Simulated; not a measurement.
A geometry from early in the relaxation of a constructed model of the (111) surface of silicon, full Sb adlayer on top sites (bottom of the slab: 1 F on 1 bottom site).

```yaml
crystal:
  lattice:
    - [3.86787, 0.00000, 0.00000]
    - [-1.93394, 3.34968, 0.00000]
    - [0.00000, 0.00000, 31.00000]
  atoms:
    - { symbol: Si, position: [0.00000, 0.00000, 0.31962] }
    - { symbol: Si, position: [0.33333, 0.66667, 0.34508] }
    - { symbol: Si, position: [0.33333, 0.66667, 0.42149] }
    - { symbol: Si, position: [0.66667, 0.33333, 0.44696] }
    - { symbol: Si, position: [0.66667, 0.33333, 0.52336] }
    - { symbol: Si, position: [0.00000, 0.00000, 0.54883] }
    - { symbol: Si, position: [0.00000, 0.00000, 0.62524] }
    - { symbol: Si, position: [0.33333, 0.66667, 0.65071] }
    - { symbol: F, position: [0.00000, 0.00000, 0.26542] }
    - { symbol: Sb, position: [0.33333, 0.66667, 0.73458] }
```

Model: 10-atom slab, 14.5 Å thick at the start with caps and adatoms, 8x8x1 mesh, Fermi-Dirac 0.025 eV, dipole correction, one frame; start symmetry kept, larger cells not searched; no spin (in PBE a spin-polarised start ends no clearly lower), no spin-orbit, no U.

Question: Which of the free atoms feel forces over three tenths of the largest in PBE run with an electronic-structure code, and what are they? Held atoms (counted from 1): 1, 2.

Answer: 

```
atom  Fx (eV/Å)    Fy    Fz
----  ---------  ----  ----
F9         0.00  0.00  1.59
```
